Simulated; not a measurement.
O vacancy (broken-bond start) in wurtzite ZnO: one set of geometries, relaxed with PBE, evaluated (PAW, plane waves to 420 eV, 500 eV under r2SCAN) with PBE, r2SCAN.

Details: 96-site cell; 2×2×2 shifted k-points; start: the O site; a neighbour pushed 0.95 Å away from the vacancy; charged states image-corrected; not converged in cell size; flagged in the runs: a host whose relaxation on this sampling wasn't shown to rest, a strain field that reaches the edge of the cell.

```json
[
 {"quantity": "host gap (eV)", "PBE": "0.74", "r2SCAN": "1.17"},
 {"quantity": "ε(+2/+1) above the VBM (eV), not thermodynamic with PBE or r2SCAN", "PBE": "0.97", "r2SCAN": "1.32"},
 {"quantity": "ε(+1/0) above the VBM (eV), not thermodynamic with PBE or r2SCAN", "PBE": "0.46", "r2SCAN": "0.93"},
 {"quantity": "largest moment on one atom at charge +1 (μB)", "PBE": "0.02", "r2SCAN": "0.02"},
 {"quantity": "neutral formation energy against O2 molecule in a box (eV)", "PBE": "3.67", "r2SCAN": "4.43"}
]
```

PBE narrows the gap by 0.43 eV against r2SCAN, the highest level run, and puts the levels shown 0.41 eV lower above the valence-band maximum on average (from the rounded values). With both functionals ε(+2/+1) lies above ε(+1/0), so charge +1 is never the most stable, and ε(+2/+1) exceeds the host gap, so it isn't a level in the gap. The tiny moments at charge +1 don't show a localised unpaired electron, so both levels, which rest on that state, are tentative.

The program is a code for electronic structure.
